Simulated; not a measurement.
Reference: ScAl (Cmcm), PBEsol, DFPT electron-phonon coupling, linearised Boltzmann equation (plane waves, PAW, scalar-relativistic); geometry: relaxed with this functional, without spin-orbit coupling.

```
AlSc
1.0
    1.64842    -5.50303     0.00000
    1.64842     5.50303     0.00000
    0.00000     0.00000     4.33393
Sc Al
2 2
Direct
  0.83769   0.16231   0.25000
  0.16231   0.83769   0.75000
  0.56959   0.43041   0.25000
  0.43041   0.56959   0.75000
```

| Quantity | Result |
|---|---|
| resistivity at 300 K | 47 μΩ·cm |

Task: Swap Al for Ge, keeping the structure type. How do these values move?

Result: ScGe (Cmcm): volume per atom 19.7 to 18.6 Å³; resistivity at 300 K falls (47 μΩ·cm to 32 μΩ·cm).

Task: Replace Al by Si on the same sites and relax. What happens?

Result: ScSi (Cmcm): volume per atom 19.7 to 17.6 Å³; resistivity at 300 K falls (47 μΩ·cm to 27 μΩ·cm).

Moves up to 6 % count as about the same. Metals; harmonic phonons alone scatter; means over directions. Halving the electron mesh moves these values by up to 4 %; q meshes are mostly untested. Some of the runs warned that the eigensolver left states short of its tolerance. Spin-orbit coupling is left out.

Computed structure with no diffraction record at hand here (it may be known, metastable or hypothetical): ScAl (Cmcm), ScSi (Cmcm).
